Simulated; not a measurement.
Start of a relaxation of (Ga,In)P alloy cell GaIn7P8 (wurtzite start), prepared with a machine-learned potential:

```xyz
16
Lattice="8.3090 0.0000 0.0000 0.0000 7.1948 0.0001 0.0000 0.0001 6.8221" Properties=species:S:1:pos:R:3 pbc="T T T"
In     0.0463     2.3719     0.0332
In     4.1082     2.3718     0.0332
In     2.0773     6.0498     0.0297
In     6.2318     5.9936     0.0073
Ga     2.0773     1.1976     3.4219
In     6.2318     1.2375     3.3915
In     4.1048     4.7791     3.3940
In     0.0497     4.7791     3.3940
P      0.1200     2.3331     2.6000
P      4.0345     2.3331     2.6000
P      2.0773     6.1347     2.5956
P      6.2318     5.9842     2.5682
P      2.0773     1.1995     5.8240
P      6.2318     1.2147     5.9723
P      4.1371     4.7895     5.9727
P      0.0174     4.7895     5.9727
```

All values below come from PBE (plane waves to 420 eV, PAW). Spin–orbit coupling is left out. Its k-point mesh 3×4×4, Fermi–Dirac width 0.01 eV.

Held fixed: nothing of the cell; free forces relaxed under 0.03 eV/Å.

### Question
What does it relax into, and how much energy is released?

### Answer
The energy falls by 0.031 eV, and the end has space group Pm, which the start had and the run cannot lower.

```xyz
16
Lattice="8.3381 0.0000 0.0000 0.0000 7.2110 0.0002 0.0000 0.0002 6.8333" Properties=species:S:1:pos:R:3 pbc="T T T"
In     0.0391     2.3842     0.0071
In     4.1299     2.3842     0.0071
In     2.0845     6.0565     0.0026
In     6.2536     6.0016     0.0065
Ga     2.0845     1.2083     3.4137
In     6.2536     1.1985     3.4221
In     4.1227     4.8056     3.4216
In     0.0464     4.8056     3.4216
P      0.1124     2.3456     2.5982
P      4.0567     2.3456     2.5982
P      2.0845     6.1573     2.5896
P      6.2536     5.9707     2.5787
P      2.0845     1.2053     5.8240
P      6.2536     1.2131     6.0028
P      4.1557     4.8037     5.9979
P      0.0134     4.8037     5.9979
```
